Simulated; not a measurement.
A junction of Si and ZnS (zinc blende or diamond type) with the (110) plane, the lattice of Si, an extra in-plane strain of +3 %, plain interfaces has a valence offset of -1.71 eV and a conduction offset of +0.11 eV (ZnS less Si; cell of 7/7 layers).

Plane-wave PAW runs of the program at 420 eV without spin–orbit coupling: superlattices relaxed at PBE give the line-up of the potential, and HSE06 the edges of the strained bulks, on coarser meshes and at the points of PBE's edges. Conduction edges are the lowest valleys, and lattices are PBE's, which mostly lie over measured ones. Materials are held in the type named, stable or not, and perovskites are cubic and untilted by symmetry.

The pair is picked from cases where an offset moves by 0.05 eV or more; larger jumps than 0.2 eV per 1 % of strain, or 0.6 eV, are left out as doubtful line-ups.

How do they change on going to an extra in-plane strain of 0 %, all else kept?

The valence offset stays within 0.05 eV, at -1.70 eV, and the conduction offset moves by +0.20 eV to +0.31 eV.
